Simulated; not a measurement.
Start of a relaxation of (BeTe)3/(CdS)12 zinc blende (111) superlattice on CdS (CdS held in this type, which need not be the stable form):

```
CELL_PARAMETERS angstrom
      4.19080     0.00000     0.00000
     -2.09540     3.62934     0.00000
      0.00000     0.00000    50.50315
ATOMIC_POSITIONS crystal
  Be 0.00000 0.00000 0.00000
  Te 0.00000 0.00000 0.04674
  Be 0.33333 0.66667 0.06232
  Te 0.33333 0.66667 0.10907
  Be 0.66667 0.33333 0.12465
  Te 0.66667 0.33333 0.17139
  Cd 0.00000 0.00000 0.18765
  S  0.00000 0.00000 0.23846
  Cd 0.33333 0.66667 0.25540
  S  0.33333 0.66667 0.30622
  Cd 0.66667 0.33333 0.32315
  S  0.66667 0.33333 0.37397
  Cd 0.00000 0.00000 0.39091
  S  0.00000 0.00000 0.44172
  Cd 0.33333 0.66667 0.45866
  S  0.33333 0.66667 0.50947
  Cd 0.66667 0.33333 0.52641
  S  0.66667 0.33333 0.57723
  Cd 0.00000 0.00000 0.59416
  S  0.00000 0.00000 0.64498
  Cd 0.33333 0.66667 0.66192
  S  0.33333 0.66667 0.71273
  Cd 0.66667 0.33333 0.72967
  S  0.66667 0.33333 0.78048
  Cd 0.00000 0.00000 0.79742
  S  0.00000 0.00000 0.84824
  Cd 0.33333 0.66667 0.86517
  S  0.33333 0.66667 0.91599
  Cd 0.66667 0.33333 0.93293
  S  0.66667 0.33333 0.98374
```

Calculation: PBE (plane waves to 420 eV, PAW). No spin–orbit coupling. Its k-point mesh 9×9×1, Fermi–Dirac width 0.01 eV.

Held fixed: cell quantities a, b, angles; free forces relaxed under 0.02 eV/Å.

Question: What does it relax into, and how much energy is released?

Answer: The energy falls by 0.771 eV, and the end has space group P3m1, which the start had and the run cannot lower.

```
CELL_PARAMETERS angstrom
      4.19080     0.00000     0.00000
     -2.09540     3.62934     0.00000
      0.00000     0.00000    50.90257
ATOMIC_POSITIONS crystal
  Be 0.00000 0.00000 0.99284
  Te 0.00000 0.00000 0.04064
  Be 0.33333 0.66667 0.05544
  Te 0.33333 0.66667 0.10368
  Be 0.66667 0.33333 0.11850
  Te 0.66667 0.33333 0.16641
  Cd 0.00000 0.00000 0.19260
  S  0.00000 0.00000 0.24227
  Cd 0.33333 0.66667 0.25937
  S  0.33333 0.66667 0.30959
  Cd 0.66667 0.33333 0.32669
  S  0.66667 0.33333 0.37691
  Cd 0.00000 0.00000 0.39394
  S  0.00000 0.00000 0.44418
  Cd 0.33333 0.66667 0.46118
  S  0.33333 0.66667 0.51145
  Cd 0.66667 0.33333 0.52842
  S  0.66667 0.33333 0.57871
  Cd 0.00000 0.00000 0.59567
  S  0.00000 0.00000 0.64597
  Cd 0.33333 0.66667 0.66292
  S  0.33333 0.66667 0.71324
  Cd 0.66667 0.33333 0.73017
  S  0.66667 0.33333 0.78049
  Cd 0.00000 0.00000 0.79742
  S  0.00000 0.00000 0.84775
  Cd 0.33333 0.66667 0.86467
  S  0.33333 0.66667 0.91502
  Cd 0.66667 0.33333 0.93204
  S  0.66667 0.33333 0.98267
```
